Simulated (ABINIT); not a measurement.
# Equation of state of AlB2-type HfB2 (space group 191): energy against volume (ABINIT, LDA)

```
CELL_PARAMETERS angstrom
      3.01788     0.00000     0.00000
     -1.50894     2.61356     0.00000
      0.00000     0.00000     3.34465
ATOMIC_POSITIONS crystal
  Hf 0.00000 0.00000 0.00000
  B  0.66667 0.33333 0.50000
  B  0.33333 0.66667 0.50000
```

Level of theory: LDA (PW92), norm-conserving pseudopotentials (PseudoDojo nc-sr-04 LDA standard) (plane waves; ABINIT). Settings: pseudos = [Hf.upf, B.upf]; ecut = 49 Ha; occopt = 3; tsmear = 0.00183747 Ha; ngkpt = 19 19 14; nshiftk = 1; shiftk = 0 0 0; potentials = PseudoDojo nc-sr-04 LDA standard; nband = 14; kptopt = 1; nstep = 100; tolvrs = 1e-10. The cell above is the first row's. The rows scale it uniformly. In all rows fractional positions and the k mesh are held. E is the free energy at the stated smearing, counted from the lowest row.

| V (Å^3/atom) | E (meV/atom) |
|---|---|
| 8.794 | 46.44 |
| 8.985 | 22.73 |
| 9.176 | 7.61 |
| 9.367 | 0.28 |
| 9.558 | 0.00 |
| 9.749 | 6.11 |
| 9.941 | 18.02 |
| 10.132 | 35.18 |
| 10.323 | ? |

Taking the third-order Birch-Murnaghan form, a cubic in V^(-2/3) for E over the 8 complete rows: With u = V^(-2/3) - 0.224, the rows have u = 0.010716, 0.007378, 0.004156, 0.001043, -0.001965, -0.004874, -0.007705, -0.010432. Least squares gives E = -0.572 + 435.23·u + 369495·u² - 65873·u³. Residuals (row less fit): -0.001, 0.004, -0.004, -0.004, 0.000, 0.018, -0.021, 0.007; standard error 0.014 (degrees of freedom: 4). Its minimum lies at u = -0.000589, so V0 = (0.223411)^(-3/2) = 9.470. There d²E/du² = 739200 and d³E/du³ = -395200, so B0 = (4/9) × 9.470^(-7/3) × 739200 × 0.160218 = 277 GPa (the last factor turns the table's units into GPa), and B0' = 4 + (2/3) × 0.223411 × (-395200)/739200 = 3.9. The program's pressures in the fitted runs (not shown) pass through zero at V = 9.47, 0.00 % from this V0.

**Question.** Estimate the missing E (V = 10.323); what did the run itself give?

**Answer.** u = -0.013074, so E = -0.572 + 435.23 × (-0.013074) + 369495 × (-0.013074)² - 65873 × (-0.013074)³ = 57.043 meV/atom. The calculation gives 57.10 meV/atom, 0.057 meV/atom above the prediction (0.1 % of the range of E in the table). The row lies outside the fitted rows, so this is an extrapolation. From the scatter of the fitted rows alone, a prediction at this place has a standard error of 0.035 meV/atom, so the miss is 1.6 times that.

Carrying the step between the two nearest rows on in a straight line would have given 52.34, off by 4.76; series whose last step already gives the withheld value aren't shown. The scan was laid around a cell of about the measured size, scaled by a guess for this functional; axis ratios and inner coordinates come from that cell. The runs keep the symmetry of the cell, so they don't test it for distortions. Spin-orbit coupling is off. The shape of the cell and the inner coordinates aren't relaxed, so V0 and B0 belong to this uniform scaling; a relaxed crystal lies no higher in energy and is usually softer. Cutoffs and mesh are single choices, not tested for convergence of this quantity. Series with a scatter that would blur these digits, or in which a gap closes, are not shown. Nor are scans whose minimum lies at an end fitted in this form.
